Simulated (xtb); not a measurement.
xtb 6.7.1, GFN2-xTB: Ca(SH)(fmdH)(tmeda) (C[N]1(C)CC[N](C)(C)->[Ca]<-12([SH])[NH]C=[NH]->2), 33 atoms. The geometry is a generated start, not checked to be a minimum at this level.

```
Property                                                                                                       Result
------------------------  -------------------------------------------------------------------------------------------
method                                                                                                       GFN2-xTB
--acc                                                                                                     1 (default)
--etemp (K)                                                                                             300 (default)
detailed input (--input)  none: ANC optimiser, Lindh (1995) Hessian, microcycle=20, maxdispl=1.0, hlow=0.01 (default)
basis functions                                                                                                    84
valence electrons                                                                                                  76
```

The structure is relaxed from this start with --opt LEVEL for the levels crude, sloppy, loose, lax, normal, tight, vtight, extreme, once each. Up to the end of the extreme run atoms move by at most 0.17 Å along an axis.

**Question.** Choose the cheapest level whose final energy lies within 1 meV of that of extreme.

**Answer.** normal: 14 cycles against 34, ending 0.30 meV above.

```csv
level,cycles,energy above the extreme run (meV),gradient norm (eV/Å)
crude,1,5.4,0.17
sloppy,1,5.4,0.17
loose,1,5.4,0.17
lax,4,3.6,0.12
normal,14,0.30,0.014
tight,20,0.060,0.0069
vtight,22,0.040,0.0077
extreme,34,—,0.0018
```
